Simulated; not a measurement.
**MgCl₂ (R-3m, No. 166)**

These are LDA (plane waves, PAW) values and carry that method's errors.

Settings: plane-wave cutoff 520 eV, 12×12×12 k mesh, Fermi–Dirac smearing 0.01 eV, scalar-relativistic PAW data made under PBE.

Cell: relaxed at this level.

For MgCl₂ (R-3m, No. 166), the band gap comes out as 5.37 eV (on the SCF k mesh) and the equilibrium lattice constant a is 3.568 Å. The lattice parameter c is 17.107 Å.

Measured, for comparison: band gap 7.5 eV (temperature not stated, not corrected to a static lattice; as tabulated in Aguado et al. (1999), arXiv:cond-mat/9901145). Computed (rounded) less measured: band gap -2.13 eV.

Note: the relaxation could not lower the start's symmetry, so the cell can be a saddle point above a distorted one.

The computed numbers hold no vibrational or temperature effects.

The result took around 80 core-seconds (rough).
